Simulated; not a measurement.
Take a 16-atom supercell of AlP in the zinc blende structure (space group F-43m, No. 216) at its relaxed geometry as the base.

```yaml
crystal:
  lattice:
    - [0.00000, 5.50776, 5.50776]
    - [5.50776, 0.00000, 5.50776]
    - [5.50776, 5.50776, 0.00000]
  atoms:
    - { symbol: P, position: [0.12500, 0.12500, 0.12500] }
    - { symbol: P, position: [0.12500, 0.12500, 0.62500] }
    - { symbol: P, position: [0.12500, 0.62500, 0.12500] }
    - { symbol: P, position: [0.12500, 0.62500, 0.62500] }
    - { symbol: P, position: [0.62500, 0.12500, 0.12500] }
    - { symbol: P, position: [0.62500, 0.12500, 0.62500] }
    - { symbol: P, position: [0.62500, 0.62500, 0.12500] }
    - { symbol: P, position: [0.62500, 0.62500, 0.62500] }
    - { symbol: Al, position: [0.00000, 0.00000, 0.00000] }
    - { symbol: Al, position: [0.00000, 0.00000, 0.50000] }
    - { symbol: Al, position: [0.00000, 0.50000, 0.00000] }
    - { symbol: Al, position: [0.00000, 0.50000, 0.50000] }
    - { symbol: Al, position: [0.50000, 0.00000, 0.00000] }
    - { symbol: Al, position: [0.50000, 0.00000, 0.50000] }
    - { symbol: Al, position: [0.50000, 0.50000, 0.00000] }
    - { symbol: Al, position: [0.50000, 0.50000, 0.50000] }
```

Calculations: PBE, no SOC.

One neutral defect a cell, atoms relaxed at fixed cell.

One change was made to it. Results:

The pressure goes from zero to -5.8 GPa; the largest displacement of a host atom from its site in the perfect cell comes out as 0.26 Å.

Question: Name the change that was made.
A) Co on a P site (arrangement A)
B) N on a P site (arrangement B)
C) Co on a P site (arrangement B)

Answer: B, N on a P site (arrangement B). For comparison, the pressure in the other runs: Co on a P site (arrangement A) gives -0.2 GPa; Co on a P site (arrangement B) gives -0.2 GPa.

The magnetic state is the one reached from the starting moments; the real material's order can differ, and small cells can't hold many antiferromagnetic ones. In so small a cell the defect repeats every few ångströms: this is an ordered compound, not a dilute defect. Seeded moments were not kept for N on a P site and Co on a P site.
